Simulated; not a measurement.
## Step by step: energy of one form of B over another

We look at the energy of one form of B over another. The value is E(A) − E(B), in meV per atom.

A: B (diamond, Fd-3m), 2 atoms in the cell; this is a structure built by hand that this text hasn't matched to a measured one.
```xyz
2
Lattice="0.0000 2.0260 2.0260 2.0260 0.0000 2.0260 2.0260 2.0260 0.0000" Properties=species:S:1:pos:R:3 pbc="T T T"
B      2.0260     2.0260     2.0260
B      3.0389     3.0389     3.0389
```

B: B (R-3m), 12 atoms in the cell.
```xyz
12
Lattice="-2.4493 4.2423 0.0000 -4.8986 0.0000 0.0000 -2.4493 1.4141 4.1821" Properties=species:S:1:pos:R:3 pbc="T T T"
B     -2.4493     3.2349     1.3607
B     -7.3479     2.4215     2.8214
B     -0.8725     0.5037     1.3607
B     -8.9248     5.1527     2.8214
B     -4.0262     0.5037     1.3607
B     -5.7711     5.1527     2.8214
B     -4.8986     3.9866     3.8781
B     -4.8986     1.6698     0.3040
B     -3.8954     2.2490     3.8781
B     -5.9018     3.4074     0.3040
B     -5.9018     2.2490     3.8781
B     -3.8954     3.4074     0.3040
```

The program with PAW potentials; structures come from PBE relaxations, nuclei static, no net charge. The program runs with its default PAW set. Other levels take these structures. The lattices are those relaxed with PBE, so at other levels the solids can be strained, which adds to the spread. A dispersion term (D3(BJ), or D4 for r2SCAN) was computed beside these levels and is taken off wherever the name lacks it. No phonons were computed, so the higher form may be unstable once its symmetry is let go.

Total energies of the cells in eV, at zero smearing width. They compare only within one column; the weights balance every element.

```json
[
 {"cell": "A: B (diamond)", "atoms": "2", "weight": "+6", "PBE": "-309.93469", "RPBE": "-312.15934"},
 {"cell": "B: B (R-3m)", "atoms": "12", "weight": "−1", "PBE": "-1870.97243", "RPBE": "-1884.05649"}
]
```

PBE: 6 × (-309.93469) − (-1870.97243) = 11.364 eV; dividing by 12 atoms gives 947 meV/atom.

RPBE: 6 × (-312.15934) − (-1884.05649) = 11.100 eV; dividing by 12 atoms gives 925 meV/atom.

What follows from the PBE value: Against the thermal energy at 300 K, k_BT = 25.9 meV, the difference of 947.0 meV per atom is 37 k_BT. To turn the order at 1000 K, where k_BT = 86.2 meV, the higher one would need 11 k_B per atom more entropy.
